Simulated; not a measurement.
Amorphous Al₂₈O₄₂Cu

The cell was made by melting and quenching with the CHGNet potential and then relaxed with DFT. O atoms were pushed apart under 1.9 Å during the dynamics, to hinder bonds among them. The hot cell started wider than the set density and was brought back towards it in steps. It is the lowest in DFT energy of 2 quenches. It is a model cell: composition and starting density were chosen by hand, and all elements were melted together. No dispersion term was used.

These are PBE, scalar-relativistic without spin-orbit coupling (plane waves to 420 eV, PAW) values and carry that method's errors. Geometry, pressure, stress and energy are those of the PBE run. Its sampling: a 2×2×2 Γ-centred mesh; Fermi-Dirac width 0.02 eV; collinear spin, started from a total moment of 1 μB (the moments died out). The levels at the Fermi energy are partly filled. A closed spacing in one fast-quenched cell at PBE doesn't show the material to be a metal.

```yaml
number_of_atoms_in_the_cell: 71
Density (volume relaxed, without dispersion): 3.10 g/cm^3
volume_per_atom: 11.23 Å^3
Pressure on a 2×2×2 Γ-centred mesh: -0.01 GPa
Largest force and stress component on that mesh (the relaxation ran on the zone centre alone): 0.16 eV/Å and 1.6 GPa
Energy relative to corundum + fcc Cu (lowest mix at this level among the phases computed, not always the ambient ones): 218 meV/atom
Gap on a 2×2×2 Γ-centred mesh (PBE): within the smearing (under twice its width)
net_moment: 0.00 μB
```

Cut-offs for bonds: Al-Al 2.66 Å, Al-O 2.28 Å, Al-Cu 2.78 Å, O-O 1.58 Å, O-Cu 2.38 Å, Cu-Cu 2.90 Å. Two cations that share two anions don't count as bonded, nor two that share one unless they lie closer than Al-Al 2.59 Å, Al-Cu 2.71 Å, Cu-Cu 2.82 Å.

The mean coordination of Al by anions comes out as 4.43 (17 with 4, 10 with 5, 1 with 6), the mean coordination of O is 3.00 (3 with 2, 36 with 3, 3 with 4) and the mean coordination of Cu by anions is 2.00 (1 with 2). The mean Al-O bond is 1.847 Å (spread 0.085 Å, 124 counted). The mean O-Cu bond comes out as 1.884 Å (spread 0.017 Å, 2 counted).

Its density started from a set value of 3.19 g/cm³. The simulated quench (nominally 280 K/ps over its main leg) is rapid and tends to freeze in more defects than a deposited or slowly cooled glass has. A cell of this size samples the disorder only roughly. The volume was free in the relaxation, at fixed shape. Stress components on the final sampling reach 1.6 GPa. On a 2×2×2 Γ-centred mesh force components of up to 0.16 eV/Å stay, since the relaxation ran on the zone centre alone.
